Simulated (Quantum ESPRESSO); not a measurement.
Input and output of a self-consistent single point for MgSnP2 (I-42d, 8 atoms in the cell) (Quantum ESPRESSO)

Method: LDA (PZ), GBRV 1.5 ultrasoft (LDA) pseudopotentials (plane waves; Quantum ESPRESSO).

Input as run:

```fortran
&CONTROL
   calculation = 'scf'
   prefix = 'pwscf'
   outdir = './work'
   pseudo_dir = './'
   tprnfor = .true.
   tstress = .true.
/
&SYSTEM
   ibrav = 7
   A = 5.9004900000
   C = 11.4875000000
   nat = 8
   ntyp = 3
   ecutwfc = 40
   ecutrho = 200
   occupations = 'smearing'
   smearing = 'gaussian'
   degauss = 0.000734986
/
&ELECTRONS
   conv_thr = 1.0d-9
   mixing_beta = 0.7
/
ATOMIC_SPECIES
Mg    24.3050  mg_lda_v1.4.uspp.F.UPF
Sn   118.7100  sn_lda_v1.4.uspp.F.UPF
P     30.9738  p_lda_v1.5.uspp.F.UPF
ATOMIC_POSITIONS {crystal}
Mg   -0.5000000000    0.7500000000    0.2500000000
Mg    0.0000000000    0.5000000000    0.5000000000
Sn   -0.5000000000    0.2500000000    0.7500000000
Sn    0.0000000000    0.0000000000    0.0000000000
P    -0.4955600000    0.1250000000    0.1205600000
P    -0.9955600000    0.3705600000    0.8750000000
P    -0.5044400000    0.6250000000    0.6294400000
P    -0.0044400000    0.8794400000    0.3750000000
K_POINTS {automatic}
4 4 4  0 0 0
```

Output, abridged:

```
     G-vector sticks info
     --------------------
     sticks:   dense  smooth     PW     G-vecs:    dense   smooth      PW
     Sum        2171    1727    527                64469    46027    7777

     bravais-lattice index     =            7
     lattice parameter (alat)  =      11.1503  a.u.
     unit-cell volume          =    1349.4857 (a.u.)^3
     number of atoms/cell      =            8
     number of atomic types    =            3
     number of electrons       =        68.00
     number of Kohn-Sham states=           41
     kinetic-energy cutoff     =      40.0000  Ry
     charge density cutoff     =     200.0000  Ry
     scf convergence threshold =      1.0E-09
     mixing beta               =       0.7000
     number of iterations used =            8  plain     mixing
     Exchange-correlation=  SLA  PZ   NOGX NOGC
                           (   1   1   0   0   0   0   0)

     crystal axes: (cart. coord. in units of alat)
               a(1) = (   0.500000  -0.500000   0.973436 )
               a(2) = (   0.500000   0.500000   0.973436 )
               a(3) = (  -0.500000  -0.500000   0.973436 )

     reciprocal axes: (cart. coord. in units 2 pi/alat)
               b(1) = (  1.000000 -1.000000  0.000000 )
               b(2) = (  0.000000  1.000000  0.513644 )
               b(3) = ( -1.000000  0.000000  0.513644 )

     ./mg_lda_v1.4.uspp.F.UPF
     Pseudo is Ultrasoft, Zval = 10.0
     Using radial grid of  821 points,  7 beta functions with:
     Q(r) pseudized with  8 coefficients,  rinner =    1.200   1.200   1.200
                                                       1.200   1.200

     ./sn_lda_v1.4.uspp.F.UPF
     Pseudo is Ultrasoft + core correction, Zval = 14.0
     Using radial grid of  891 points,  6 beta functions with:
     Q(r) pseudized with  8 coefficients,  rinner =    1.350   1.350   1.350
                                                       1.350   1.350

     ./p_lda_v1.5.uspp.F.UPF
     Pseudo is Ultrasoft + core correction, Zval =  5.0
     Using radial grid of  903 points,  6 beta functions with:
     Q(r) pseudized with  8 coefficients,  rinner =    1.300   1.300   1.300
                                                       1.300   1.300

     atomic species   valence    mass     pseudopotential
     Mg               10.00    24.30500     Mg( 1.00)
     Sn               14.00   118.71000     Sn( 1.00)
     P                 5.00    30.97380     P ( 1.00)

      8 Sym. Ops. (no inversion) found ( 4 have fractional translation)

   Cartesian axes

     site n.     atom                  positions (alat units)
         1        Mg     tau(   1) = (   0.0000000   0.5000000   0.4867181  )
         2        Mg     tau(   2) = (   0.0000000   0.0000000   0.9734361  )
         3        Sn     tau(   3) = (  -0.5000000   0.0000000   0.4867181  )
         4        Sn     tau(   4) = (   0.0000000   0.0000000   0.0000000  )
         5        P      tau(   5) = (  -0.2455600   0.2500000  -0.2433590  )
         6        P      tau(   6) = (  -0.7500000   0.2455600   0.2433590  )
         7        P      tau(   7) = (  -0.2544400   0.2500000   0.7300771  )
         8        P      tau(   8) = (   0.2500000   0.2544400   1.2167951  )

     number of k points=    13  Gaussian smearing, width (Ry)=  0.0007
                       cart. coord. in units 2pi/alat
        k(    1) = (   0.0000000   0.0000000   0.0000000), wk =   0.0312500
        k(    2) = (  -0.2500000   0.0000000   0.1284111), wk =   0.2500000
        k(    3) = (   0.5000000   0.0000000  -0.2568222), wk =   0.1250000
   [... 10 lines left out ...]

     Dense  grid:    64469 G-vectors     FFT dimensions: (  64,  64,  64)

     Smooth grid:    46027 G-vectors     FFT dimensions: (  54,  60,  60)

     Initial potential from superposition of free atoms

     starting charge      65.3989, renormalised to      68.0000

     Self-consistent Calculation

     iteration #  1     ecut=    40.00 Ry     beta= 0.70
     Davidson diagonalization with overlap
     ethr =  1.00E-02,  avg # of iterations =  3.3

     total energy              =    -629.60927290 Ry
     estimated scf accuracy    <       1.82093547 Ry

     iteration #  2     ecut=    40.00 Ry     beta= 0.70
     Davidson diagonalization with overlap
     ethr =  2.68E-03,  avg # of iterations =  2.1

     total energy              =    -630.19992774 Ry
     estimated scf accuracy    <       0.54884701 Ry

     iteration #  3     ecut=    40.00 Ry     beta= 0.70
     Davidson diagonalization with overlap
     ethr =  8.07E-04,  avg # of iterations =  2.1

     total energy              =    -630.31518954 Ry
     estimated scf accuracy    <       0.02902754 Ry

   [... 4 blocks of this kind left out ...]

     iteration #  8     ecut=    40.00 Ry     beta= 0.70
     Davidson diagonalization with overlap
     ethr =  2.08E-10,  avg # of iterations =  7.8

     total energy              =    -630.32361549 Ry
     estimated scf accuracy    <          5.0E-09 Ry

     iteration #  9     ecut=    40.00 Ry     beta= 0.70
     Davidson diagonalization with overlap
     ethr =  7.40E-12,  avg # of iterations =  7.1

     End of self-consistent calculation

          k = 0.0000 0.0000 0.0000 (  5821 PWs)   bands (ev):

   -68.7804 -68.7804 -36.2284 -36.2276 -36.2138 -36.2138 -36.2135 -36.2135
   -15.7831 -15.7817 -15.7817 -15.7664 -15.7555 -15.7555 -15.7185 -15.7104
   -15.7089 -15.7012  -6.1612  -3.7983  -3.7983  -3.7834  -2.2578   0.1651
     2.0950   2.0950   2.2937   2.3585   2.4439   3.5902   3.5902   5.2303
     5.2303   5.3213   6.4458   6.8642   7.3933   8.9935   8.9935   9.2380
     9.6415

          k =-0.2500 0.0000 0.1284 (  5765 PWs)   bands (ev):

   -68.7804 -68.7804 -36.2283 -36.2277 -36.2139 -36.2138 -36.2135 -36.2135
   -15.7841 -15.7813 -15.7794 -15.7671 -15.7589 -15.7540 -15.7176 -15.7114
   -15.7074 -15.7014  -5.9488  -4.2641  -3.9242  -3.8462  -1.7691   0.1080
     1.8076   2.0626   2.5741   2.7183   2.7829   3.5709   3.6951   4.0142
     4.8041   5.0791   7.3690   7.6957   7.8107   8.5446   8.6262   9.4959
     9.6888

   [... 11 blocks of this kind left out ...]

     the Fermi energy is     5.4440 ev

!    total energy              =    -630.32361549 Ry
     estimated scf accuracy    <          7.0E-10 Ry
     smearing contrib. (-TS)   =      -0.00000000 Ry
     internal energy E=F+TS    =    -630.32361549 Ry

     The total energy is F=E-TS. E is the sum of the following terms:
     one-electron contribution =    -382.56478144 Ry
     hartree contribution      =     211.97654568 Ry
     xc contribution           =    -141.36936505 Ry
     ewald contribution        =    -318.36601469 Ry

     convergence has been achieved in   9 iterations

     Forces acting on atoms (cartesian axes, Ry/au):

     atom    1 type  1   force =    -0.00000000    0.00000000   -0.00000000
     atom    2 type  1   force =     0.00000000    0.00000000    0.00000000
     atom    3 type  2   force =     0.00000000   -0.00000000   -0.00000000
     atom    4 type  2   force =    -0.00000000    0.00000000    0.00000000
     atom    5 type  3   force =    -0.00160167   -0.00000000   -0.00000000
     atom    6 type  3   force =     0.00000000    0.00160167    0.00000000
     atom    7 type  3   force =     0.00160167   -0.00000000   -0.00000000
     atom    8 type  3   force =     0.00000000   -0.00160167    0.00000000

     Total force =     0.003203     Total SCF correction =     0.000030

          total   stress  (Ry/bohr**3)                   (kbar)     P=      -18.90
  -0.00012867   0.00000000   0.00000000          -18.93        0.00        0.00
   0.00000000  -0.00012867   0.00000000            0.00      -18.93        0.00
   0.00000000   0.00000000  -0.00012804            0.00        0.00      -18.84

   JOB DONE.
```

The run converged in 9 iterations.

The starting cell comes from a database of computed structures (which also holds hypothetical and non-ambient phases and stackings), without a prior relaxation at this level.

Cost on one core of a shared machine: roughly 3 min.
